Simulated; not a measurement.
**TiAl: response to strain**

The reference is TiAl (space group P4/mmm, No. 123; a = 2.796 Å, c = 4.038 Å; relaxed with 0.1 eV smearing). Axes: x, y, z lie along a, b, c of the conventional cell.

Strains are applied to the cell and any free atomic positions relax; under biaxial strain the out-of-plane vector relaxes too.

The values are results of an electronic-structure code, PBEsol, PAW, cutoff 420 eV, spin-orbit coupling left out, not measurements.

Candidates:
(a) biaxial strain −1.50 %, plane normal [001], relaxed out of plane
(b) biaxial strain −2.00 %, plane normal [001], relaxed out of plane
(c) biaxial strain −0.50 %, plane normal [001], relaxed out of plane
(d) biaxial strain +2.00 %, plane normal [001], relaxed out of plane

Notes on the quantities. in-plane stress: mean in-plane stress (compression positive).

Task: Order them by in-plane stress, lowest first.

Result: (d) biaxial strain +2.00 %, plane normal [001], relaxed out of plane (-3.0 GPa), (c) biaxial strain −0.50 %, plane normal [001], relaxed out of plane (+0.9 GPa), (a) biaxial strain −1.50 %, plane normal [001], relaxed out of plane (+2.8 GPa), (b) biaxial strain −2.00 %, plane normal [001], relaxed out of plane (+3.8 GPa)

Stability against distortions was not tested. All final runs are without spin polarisation.
